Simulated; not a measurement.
The reference is TiRh$_{3}$ in the Cu3Au type structure (space group Pm-3m, No. 221; relaxed with 0.1 eV smearing).

```
TiRh3
1.0
    3.80074     0.00000     0.00000
    0.00000     3.80074     0.00000
    0.00000     0.00000     3.80074
Ti Rh
1 3
Cartesian
  0.00000   0.00000   0.00000
  1.90037   1.90037   0.00000
  0.00000   1.90037   1.90037
  1.90037   0.00000   1.90037
```

Calculations: PBEsol, no spin-orbit coupling.

Before the change:

The pressure is 0.0 GPa.

Now apply this change: the cell is scaled by 1.0067 in all directions, atoms relaxed at fixed cell.

### Question
Predict the new pressure and energy relative to the base.

### Answer
The pressure goes from zero to -4.9 GPa; the energy increases by 4.4 meV/atom.

The cells carry an imposed strain or load. Stability against distortions was not tested. The final runs are not spin-polarised.
